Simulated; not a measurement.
wurtzite ZnO, (11-20) cell, strained to SiC (held in plane at the lattice of SiC): strain -5.72 and -4.15 % in plane, +5.81 % along the normal after relaxing.

```
CELL_PARAMETERS angstrom
      5.35535     0.00000     0.00000
      0.00000     5.07423     0.00000
      0.00000     0.00000     3.47005
ATOMIC_POSITIONS crystal
  Zn 0.00632 0.99233 0.00000
  O  0.01574 0.38367 0.00000
  Zn 0.66034 0.49233 0.00000
  O  0.65093 0.88367 0.00000
  Zn 0.50632 0.99233 0.50000
  O  0.51574 0.38367 0.50000
  Zn 0.16034 0.49233 0.50000
  O  0.15093 0.88367 0.50000
```

Methods: PBE (plane waves to 420 eV, PAW); PBE with spin-orbit coupling (plane waves to 420 eV, PAW); HSE06 (plane waves to 420 eV, PAW). Geometries and values that name no level are of the first. Values not marked SOC have no spin–orbit coupling; PBE gaps are too small against experiment. Its k-point mesh 6×6×9, Fermi–Dirac width 0.01 eV. HSE06 ran on meshes of its own (4×4×6); its edges and gaps are taken over the mesh and over extra points off it, mostly where PBE has its edges.

All levels ran on one geometry.

| level | mesh | gap (eV) | valence edge over the mean potential (eV) | conduction edge (eV) |
|---|---|---|---|---|
| PBE | 6×6×9 | 0.75 | 3.59 | 4.34 |
| HSE06 | 4×4×6 | ___ | ___ | ___ |
| PBE+SOC | 6×6×9 | 0.75 | 3.59 | 4.34 |

Problem. What belongs in the gaps?

Solution. 
- HSE06, gap (eV): 2.46
- HSE06, valence edge over the mean potential (eV): 2.30
- HSE06, conduction edge (eV): 4.76
